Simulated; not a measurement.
Take GaN in the zinc blende structure (space group F-43m, No. 216; a = 4.549 Å) as the base. Axes: x, y, z lie along the cube axes.

Method: DFT with PBE, PAW potentials and a 420 eV plane-wave cutoff, scalar-relativistic without spin-orbit coupling.

Base values:

| Property | Value |
|---|---|
| Band gap | 1.54 eV |
| Shortest interatomic distance | 1.970 Å |

Modification: a pure shear with ε_xy = ε_yx = 0.0171, atoms relaxed at fixed cell.

Q: Estimate the effect on the energy relative to the base, stress, band gap and shortest interatomic distance.

A: The energy goes up by 6.3 meV/atom; the stress (xx, yy, zz, yz, xz, xy; compression positive) comes out as (0.12, 0.12, 0.00, 0.00, 0.00, -4.97) GPa; the band gap falls by 0.13 eV (1.54 eV → 1.41 eV); the shortest interatomic distance decreases by 0.010 Å, from 1.970 Å to 1.960 Å.

The cells carry an imposed strain or load. Stability against distortions was not tested. This is not the structure that GaN has at room temperature and ambient pressure.
